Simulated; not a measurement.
Band-edge transport in semiconductors and insulators: compounds that share space group Fm-3m and stoichiometry, r2SCAN, rigid bands; geometry: cell and atoms relaxed with PBEsol.

```
Compound  volume per atom (Å³)  band gap  electron conductivity mass  Seebeck coefficient, n-type 1e19 cm⁻³
--------  --------------------  --------  --------------------------  -------------------------------------
Li2Se                     17.5         …                     0.38 mₑ                              -271 μV/K
Na2S                      22.9   3.10 eV                           …                              -161 μV/K
CaF2                      13.3   8.10 eV                           …                              -228 μV/K
Li2S                      15.1   3.86 eV                     0.40 mₑ                              -278 μV/K
CdF2                      13.0   3.80 eV                     0.41 mₑ                              -189 μV/K
Rb2S                      37.7   2.44 eV                     0.37 mₑ                                      …
```

Task: Fill in the missing entries.

Result: 
- Li2Se, band gap: 3.46 eV
- Na2S, electron conductivity mass: 0.32 mₑ
- CaF2, electron conductivity mass: 0.57 mₑ
- Rb2S, Seebeck coefficient, n-type 1e19 cm⁻³: -176 μV/K

Masses are for dilute carriers at 300 K, harmonic means over directions unless an axis is named. Seebeck coefficients are for the stated density at 300 K, with one relaxation time for all states and whether or not that doping can be reached. Spin-orbit coupling is left out.

Formula and space group known from diffraction (Crystallography Open Database), not checked to be the room-temperature form: CdF2 (Fm-3m), Li2S (Fm-3m), Li2Se (Fm-3m), Na2S (Fm-3m), Rb2S (Fm-3m).
